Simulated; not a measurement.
Start of a relaxation of (AlN)6/(GaN)2 zinc blende (110) superlattice on GaN (AlN and GaN held in this type, which need not be the stable form):

```
CELL_PARAMETERS angstrom
      3.21633     0.00000     0.00000
      0.00000     4.54853     0.00000
      0.00000     0.00000    12.32456
ATOMIC_POSITIONS crystal
  Al 0.00000 0.00000 0.00000
  N  0.50000 0.25000 0.00000
  Al 0.50000 0.50000 0.12317
  N  0.00000 0.75000 0.12317
  Al 0.00000 0.00000 0.24634
  N  0.50000 0.25000 0.24634
  Al 0.50000 0.50000 0.36951
  N  0.00000 0.75000 0.36951
  Al 0.00000 0.00000 0.49269
  N  0.50000 0.25000 0.49269
  Al 0.50000 0.50000 0.61586
  N  0.00000 0.75000 0.61586
  Ga 0.00000 0.00000 0.74269
  N  0.50000 0.25000 0.74269
  Ga 0.50000 0.50000 0.87317
  N  0.00000 0.75000 0.87317
```

Calculation: PBE (plane waves to 420 eV, PAW). No spin–orbit coupling. Its k-point mesh 7×5×2, Fermi–Dirac width 0.01 eV.

Held fixed: cell quantities a, b, angles; free forces relaxed under 0.02 eV/Å.

Q: What does it relax into, and how much energy is released?

A: The energy falls by 0.113 eV, and the end has space group Pmn2_1, which the start had and the run cannot lower.

```
CELL_PARAMETERS angstrom
      3.21633     0.00000     0.00000
      0.00000     4.54853     0.00000
      0.00000     0.00000    12.42434
ATOMIC_POSITIONS crystal
  Al 0.00000 0.00254 0.99928
  N  0.50000 0.24213 0.00076
  Al 0.50000 0.50120 0.12268
  N  0.00000 0.74540 0.12222
  Al 0.00000 0.00034 0.24602
  N  0.50000 0.24567 0.24623
  Al 0.50000 0.50034 0.36984
  N  0.00000 0.74567 0.36962
  Al 0.00000 0.00120 0.49318
  N  0.50000 0.24540 0.49364
  Al 0.50000 0.50254 0.61658
  N  0.00000 0.74213 0.61510
  Ga 0.00000 0.00340 0.74329
  N  0.50000 0.25932 0.74142
  Ga 0.50000 0.50340 0.87256
  N  0.00000 0.75932 0.87444
```
